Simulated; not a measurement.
Base system: Se (space group P3_121, No. 152; a = 4.039 Å, c = 5.121 Å as relaxed with PBEsol, which packs the chains much closer than in real selenium; made of chains). Axes: x lies along a and z along c of the hexagonal cell.

Now apply this change: tensor shear ε_xy = −3.02 % (engineering shear γ = -0.0604); the atoms relax in the strained cell.

Levels (PAW): PBEsol (420 eV, no spin-orbit coupling); r2SCAN (500 eV, no spin-orbit coupling); HSE06 (420 eV, without spin-orbit coupling).

At the geometry relaxed with PBEsol, these levels gave the following band gaps, in shuffled order: (a) 0.68 eV, (b) 1.06 eV, (c) 0.91 eV.

Match each gap to its level.

(a) PBEsol; (b) HSE06; (c) r2SCAN.

Single points use the geometry relaxed with PBEsol. HSE06 gaps are upper bounds (no full band path). Whether these cells are dynamically stable was not tested. No dispersion term is included in the PBEsol runs.
